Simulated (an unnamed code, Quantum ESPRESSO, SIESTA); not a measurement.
## One structure in several programs: Rb2Te (Fm-3m, 3 atoms in the cell)

Relaxation of cell and atoms.

```
Rb2Te
1.0
    0.00000     4.28111     4.28111
    4.28111     0.00000     4.28111
    4.28111     4.28111     0.00000
Rb Te
2 1
Direct
  0.25000   0.25000   0.25000
  0.75000   0.75000   0.75000
  0.00000   0.00000   0.00000
```

Shared settings, as the unnamed code writes them: kpoints.mp_grid.grid = 6 6 6; scf.occupations.method = fermi_dirac; scf.occupations.width = 0.02 eV. Potentials and cutoffs stand in the table.

| code | model | final volume (Å³/atom) | gap on the mesh (eV) | cutoff |
|---|---|---|---|---|
| Quantum ESPRESSO | LDA (PZ), GBRV 1.5 ultrasoft (LDA) pseudopotentials | 46.98 | 1.808 | 40 Ry |
| SIESTA | LDA PW92, numerical atomic orbitals DZP, PseudoDojo LDA standard norm-conserving potentials (rewritten from UPF to PSML) | 47.04 | 1.659 | grid 400 Ry |
| unnamed code | LDA (PW92), PAW files made with PBE | 47.13 | 1.804 | 420 eV |

Gaps are read on the mesh.

On the unnamed code's run: spin-orbit coupling is off.

The spread over the programs that give each value: final volume within 0.15 Å³/atom; gap on the mesh within 0.149 eV.

SIESTA uses small atom-centred bases, whose incompleteness enters pressures, forces and empty levels differently from a plane-wave cutoff. The same LDA comes in different parametrisations, which differ slightly. The programs treat the finite-basis stress differently while the cell relaxes: the unnamed code adds an estimate of it.

The starting cell comes from a database of computed structures (which also holds hypothetical and non-ambient phases and stackings), without a prior relaxation at this level.

Keys are those of the unnamed code.
